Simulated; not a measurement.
PbTe (rock salt type) under epitaxial strain on (001)

In-plane vectors held, the normal and the atoms relaxed at PBE; strains carry about 0.1 % of mesh error. Materials are held in the type named, stable or not.

Methods: PBE (plane waves to 420 eV, PAW); r2SCAN (plane waves to 500 eV, PAW); PBE with spin-orbit coupling (plane waves to 420 eV, PAW); HSE06 (plane waves to 420 eV, PAW); HSE06 with spin-orbit coupling (plane waves to 420 eV, PAW). Geometries and values that name no level are of the first. Values not marked SOC have no spin–orbit coupling. HSE06 ran on meshes of its own (5×5×3, 4×4×3); its edges and gaps are taken over the mesh and over extra points off it, mostly where PBE has its edges.

```tsv
in-plane lattice of	strain a1 (%)	strain a2 (%)	strain along the normal (%)	PBE gap (eV)	HSE06 gap (eV)	HSE06+SOC gap (eV)
PbSe -1 %	-6.28	-6.28	+0.60	0.28	0.60	0.27
SnTe -3 %	-5.35	-5.35	+0.52	0.40	0.74	0.15
PbSe	-5.33	-5.33	+0.52	0.41	0.75	0.15
PbSe +1 %	-4.39	-4.39	+0.44	0.52	0.87	0.04
SrSe	-4.19	-4.19	+0.42	0.54	–	–
PbTe -3 %	-3.00	-3.00	+0.33	0.66	1.03	0.09
PbSe +3 %	-2.49	-2.49	+0.28	0.70	1.07	0.13
SnTe	-2.42	-2.42	+0.27	0.70	1.08	0.13
BaS	-2.14	-2.14	+0.23	0.72	1.10	0.15
PbTe -2 %	-2.00	-2.00	+0.22	0.73	1.11	0.16
SnTe +1 %	-1.45	-1.45	+0.16	0.76	1.15	0.20
PbTe -1 %	-1.00	-1.00	+0.11	0.79	1.18	0.23
SrTe -2 %	+0.25	+0.25	-0.04	0.84	1.24	0.29
SrTe +3 %	+5.36	+5.36	-0.72	0.84	1.27	0.36
```
